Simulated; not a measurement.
The reference is Ir in the fcc (Cu type) structure (space group Fm-3m, No. 225; relaxed with 0.1 eV smearing).

```xyz
1
Lattice="0.0000 1.9356 1.9356 1.9356 0.0000 1.9356 1.9356 1.9356 0.0000" Properties=species:S:1:pos:R:3 pbc="T T T"
Ir     0.0000     0.0000     0.0000
```

Cartesian axes are those of the cell as printed.

Computed with PBE (PAW, spin-orbit coupling left out), earlier PAW set.

The change: biaxial strain +4.86 %, plane normal [001], relaxed out of plane (Cartesian); in-plane vectors clamped, the third vector and the atoms free.

Q: Estimate the effect on the in-plane stress and out-of-plane strain.

A: The mean in-plane stress (compression positive) amounts to -23.5 GPa; the out-of-plane strain comes out as -3.74 %.

Stability against distortions was not tested. The final runs are not spin-polarised.
